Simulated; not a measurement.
**GaN: uniaxial strain ε_xx = −5.74 %**

Take GaN in the wurtzite structure (space group P6_3mc, No. 186; a = 3.2184 Å, c = 5.2432 Å) as the base. Axes: x lies along a and z along c of the hexagonal cell.

It is then changed as follows: uniaxial strain ε_xx = −5.74 %, all other strain components held at zero, atoms relaxed at fixed cell.

Calculations: Kohn–Sham DFT with the PBE functional, run with PAW and 420 eV plane waves, no spin-orbit coupling. Settings: 12×12×6 k-points, 0.05 eV Fermi–Dirac smearing.

```tsv
quantity	base	changed	shift
volume per atom	11.76 Å³	11.08 Å³	-0.675 Å³
space group	P6_3mc (No. 186)	Cmc2_1 (No. 36)	–
shortest interatomic distance	1.967 Å	1.924 Å	-0.043 Å
energy relative to the base (free energy F)	0 meV/atom	+43 meV/atom	+43 meV/atom
band gap	1.71 eV	1.73 eV	+0.02 eV
gap character	direct at Γ	direct at Γ	–
electron mass	0.14 mₑ along c, 0.16 mₑ across (at Γ)	0.16 mₑ along z, 0.19 mₑ across (at Γ)	–
hole mass	–	0.15 mₑ along x, 1.2 mₑ across (at Γ)	–
valence-band top at Γ (three highest levels, from the VBM)	0.00, 0.00, -0.04 eV	0.00, -0.40, -0.45 eV	–
largest internal atomic displacement	–	0.035 Å	–
stress (xx, yy, zz, yz, xz, xy; compression positive)	–	(21.16, 7.61, 5.34, 0.00, 0.00, 0.00) GPa	–
```

Final structure:

```
GaN
1.0
    3.03364     0.00000     0.00000
   -1.51682     2.78720     0.00000
    0.00000     0.00000     5.24320
Ga N
2 2
Direct
  0.66460   0.32920   0.99826
  0.33540   0.67080   0.49826
  0.66090   0.32180   0.62694
  0.33910   0.67820   0.12694
```

Masses are band curvatures over ±0.01 Å⁻¹ around the edge. No phonon test of stability was made. Labels are those of the standard path for the cell's own space group.
